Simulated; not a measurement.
Consider the formation energy of LaN (zinc blende, F-43m) from the elements. Reaction: La (P6₃/mmc) + 1/2 N2 (gas) → LaN (zinc blende). Negative: the products are lower in energy. The value is per atom of the solid.

LaN (zinc blende, F-43m), 2 atoms in the cell; this is a structure built by hand that this text hasn't matched to a measured one, k-point mesh 10×10×10 on the run's own vectors.
```
LaN
1.0
    0.00000     2.80648     2.80648
    2.80648     0.00000     2.80648
    2.80648     2.80648     0.00000
N La
1 1
Direct
  0.75000   0.75000   0.75000
  0.00000   0.00000   0.00000
```

La (P6₃/mmc), 4 atoms in the cell, k-point mesh 18×18×6 on the run's own vectors. Conventional cell: a = 3.769 Å, b = 3.769 Å, c = 12.113 Å, α = 90.00°, β = 90.00°, γ = 120.00°.

An isolated N2 molecule (singlet) in a box of 11 × 11 × 13 Å.

All numbers come from an electronic-structure code, plane waves with PAW, the program's default PAW set, cutoff 420 eV. The structures are at rest with PBE; other levels are single points on them. HSE06 runs on coarser k-point meshes, mended by the PBE difference between the two meshes. Some cells are metallic or hold partly filled levels, where a hybrid on a coarse mesh is less sure. Neutral cells; Fermi-Dirac smearing of at most 0.10 eV in the solids, energies taken to zero width. The lattices are those relaxed with PBE, so at other levels the solids can be strained, which adds to the spread. A dispersion term (D3(BJ), or D4 for r2SCAN) was computed beside these levels and is taken off wherever the name lacks it. Static lattices, no vibrational contributions. Spin-orbit coupling is left out.

Question: What is the computed value (PBE)?

Answer: -1.23 eV/atom, for La (P6₃/mmc) + 1/2 N2 (gas) → LaN (zinc blende).

Question: How does the value move with the functional?

Answer: 
| Level | value (eV/atom) | less PBE |
|---|---|---|
| HSE06 | -1.30 | -0.07 |

The levels span 0.07 eV/atom, from HSE06 (-1.30) to PBE (-1.23).
